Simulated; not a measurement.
# Response to strain in Mg2Si

Consider Mg$_{2}$Si (space group Fm-3m, No. 225).

```
Mg2Si
1.0
    0.00000     3.18242     3.18242
    3.18242     0.00000     3.18242
    3.18242     3.18242     0.00000
Si Mg
1 2
Cartesian
  0.00000   0.00000   0.00000
  1.59121   1.59121   1.59121
  4.77363   4.77363   4.77363
```

Cartesian axes are those of the cell as printed.

Strains are applied to the cell and any free atomic positions relax; under biaxial strain the out-of-plane vector relaxes too; under stress the whole cell relaxes.

Levels (PAW): PBE (420 eV, spin-orbit coupling left out); PBEsol (420 eV, no spin-orbit coupling).

The base cell above is that of PBE; each level relaxes its own structures.

Notes on the quantities. energy relative to the base: free energy F.

| case | energy relative to the base, PBE | energy relative to the base, PBEsol |
|---|---|---|
| biaxial strain +4.14 %, plane normal [111], relaxed out of plane | +26 meV/atom | +27 meV/atom |
| isotropic strain −3.79 % | +53 meV/atom | +53 meV/atom |
| isotropic strain −0.34 % | +0.4 meV/atom | +0.4 meV/atom |
| tensor shear ε_xy = −0.46 % | +0.2 meV/atom | +0.3 meV/atom |
| uniaxial stress, 5 GPa tension along x | +17 meV/atom | +16 meV/atom |

The two levels differ by at most about 0.8 meV/atom. They put the cases in the same order.

The k-meshes are Γ-centred, 9×9×9 for PBE and 13×13×13 for PBEsol; they may be coarse where strain closes the small gap. Stability under load was not tested beyond the relaxation. The final runs are not spin-polarised.
